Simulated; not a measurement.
Base system: SnSe2 in the CdI2 type structure (space group P-3m1, No. 164; layered, stacked along the Cartesian z axis).

```xyz
3
Lattice="3.8402 0.0000 0.0000 -1.9201 3.3257 0.0000 0.0000 0.0000 6.0066" Properties=species:S:1:pos:R:3 pbc="T T T"
Sn     0.0000     0.0000     0.0000
Se     0.0000     2.2171     1.5935
Se     1.9201     1.1086     4.4130
```

Cartesian axes are those of the cell as printed. The run after the change sets its primitive cell differently, so the conduction band edges at k = (0, 0.400, 1/3) and (0, 0.400, -1/3) below are equivalent by symmetry: the edge does not move to another kind of point.

Calculations: PBE-D3(BJ)/PAW, scalar-relativistic without spin-orbit coupling.

Strains are applied to the cell and any free atomic positions relax; under biaxial strain the out-of-plane vector relaxes too.

One change was made to it. Results:

```json
[
 {"quantity": "band gap", "base": "0.36 eV", "after": "0.27 eV"},
 {"quantity": "gap character", "base": "indirect, K–Γ (79 % along) → k = (0, 0.400, 1/3) in the run's primitive reciprocal basis", "after": "indirect, K–Γ (79 % along) → k = (0, 0.400, -1/3) in the run's primitive reciprocal basis"},
 {"quantity": "volume per atom", "base": "25.57 Å³", "after": "25.78 Å³"}
]
```

Task: What was done to the base?
(A) biaxial strain −0.50 %, plane normal [001], relaxed out of plane
(B) biaxial strain −2.00 %, plane normal [001], relaxed out of plane
(C) biaxial strain +1.50 %, plane normal [001], relaxed out of plane
(D) biaxial strain +1.00 %, plane normal [001], relaxed out of plane
(E) biaxial strain −1.50 %, plane normal [001], relaxed out of plane

Result: D, biaxial strain +1.00 %, plane normal [001], relaxed out of plane. For comparison, the band gap in the other runs: biaxial strain −0.50 %, plane normal [001], relaxed out of plane gives 0.41 eV; biaxial strain −2.00 %, plane normal [001], relaxed out of plane gives 0.49 eV; biaxial strain +1.50 %, plane normal [001], relaxed out of plane gives 0.21 eV; biaxial strain −1.50 %, plane normal [001], relaxed out of plane gives 0.49 eV.

Whether these cells are dynamically stable was not tested. A zero or small gap of SnSe2 under biaxial strain +1.00 %, plane normal [001], relaxed out of plane and SnSe2 under biaxial strain +1.50 %, plane normal [001], relaxed out of plane can be the functional's error rather than a property of the material.
